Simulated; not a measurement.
Consider this model of amorphous silicon carbide (Si$_{24}$C$_{40}$).

```xyz
64
Lattice="8.7215 0.0405 0.0154 0.0405 8.6648 -0.2215 0.0154 -0.2215 8.9008" Properties=species:S:1:pos:R:3 pbc="T T T"
Si     6.3337     0.9840     1.0348
Si     3.1396     6.9605     2.6750
Si     5.9495     8.3464     2.6856
Si     8.7238     5.0643     7.3363
Si     4.7423     1.3646     4.1040
Si     7.1725     4.5918     0.6107
Si     0.9934     2.5482     5.2707
Si     4.7424     7.4911     5.5623
Si     8.1135     7.9485     6.6046
Si     4.2117     1.6714     6.6358
Si     3.1400     3.6914     3.5373
Si     8.1287     8.4625     3.4683
Si     0.5390     5.6689     2.8900
Si     2.0177     0.7146     3.3769
Si     2.2753     8.4298     0.2512
Si     4.0037     5.9100     7.9556
Si     1.5149     4.3342     0.9758
Si     5.1197     4.4754     5.4938
Si     0.3820     1.8783     8.2407
Si     7.0838     2.5818     6.6630
Si     4.5306     3.7110     8.2786
Si     8.1598     7.7646     0.4773
Si     4.9664     5.1269     2.2090
Si     7.8281     2.9264     3.3750
C      0.3724     7.4152     2.0884
C      5.8513     2.7349     3.1796
C      2.4890     5.2697     5.5411
C      3.1057     8.0021     4.4348
C      4.0803     1.6563     1.6470
C      1.0246     1.2571     6.5793
C      0.1362     5.9709     4.7708
C      1.5201     6.2560     5.3160
C      7.7528     0.6819     8.7748
C      5.3393     3.1297     6.7143
C      3.1185     2.4965     8.1472
C      1.4878     5.4164     8.4537
C      8.0087     3.4923     8.0487
C      6.6417     5.4531     5.4981
C      8.4732     4.2657     1.9952
C      7.8994     7.2641     4.8806
C      7.8099     6.5699     7.8574
C      8.0562     3.4502     5.1846
C      5.2709     7.1268     0.1810
C      6.7376     6.5331     0.0954
C      1.7661     8.0057     1.9762
C      5.0862    -0.1862     8.8815
C      5.0603     4.0213     3.6636
C      1.9120     7.6585     5.3462
C      6.5062     6.7447     5.0941
C      4.9107     6.9488     1.7831
C      5.3280     0.1798     7.3686
C      3.8785     0.6253     0.7156
C      0.3322     1.4076     3.7418
C      5.4518     3.8286     0.9704
C      1.0816    -0.1321     6.3846
C      8.0331     4.9264     5.5086
C      2.3848     3.8021     5.1771
C      2.4598     5.1396     2.4557
C      2.3364     6.4932     8.4902
C      6.8879     0.6535     7.2665
C      3.8603     5.7628     6.0008
C      1.9554     2.8143    -0.0217
C      3.2656     1.9451     2.8481
C      5.4239     2.4710     1.6892
```

Level of theory: PBE, scalar-relativistic without spin-orbit coupling (plane waves to 420 eV, PAW).

It comes from a melt-quench run on a machine-learned potential (CHGNet), relaxed afterwards by DFT. The hot cell started wider than the set density and was brought back towards it in steps. It is the lowest in DFT energy of 2 quenches. It is a model cell: composition and starting density were chosen by hand, and all elements were melted together. No dispersion term was used. A short ab initio anneal came between quench and relaxation. Its density started from a set value of 3.04 and ended at 2.85 g/cm³. Cooling (nominally 860 K/ps over its main leg) ran many orders faster than in experiment, which tends to leave more defects and strain. Values belong to this one cell and scatter from quench to quench. Volume and shape were free in the relaxation. On a 2×2×2 Γ-centred mesh force components of up to 0.21 eV/Å stay, since the relaxation ran on one k-point at (1/4, 1/4, 1/4).

Cut-offs for bonds: Si-Si 2.66 Å, Si-C 2.26 Å, C-C 1.83 Å.

Problem. Give the coordination numbers, mean bond lengths and angles.

Solution. 
The mean coordination of Si is 4.33 (1 with 3, 14 with 4, 9 with 5) and the mean coordination of C comes out as 3.65 (14 with 3, 26 with 4). The mean Si-C bond is 1.919 Å (spread 0.077 Å, 84 counted) and the mean C-C bond is 1.519 Å (spread 0.089 Å, 31 counted). The mean Si-Si bond comes out as 2.497 Å (spread 0.146 Å, 10 counted), the bond angle at Si is mean 104.7°, spread 23.4° and the bond angle at C is mean 111.1°, spread 13.4°.
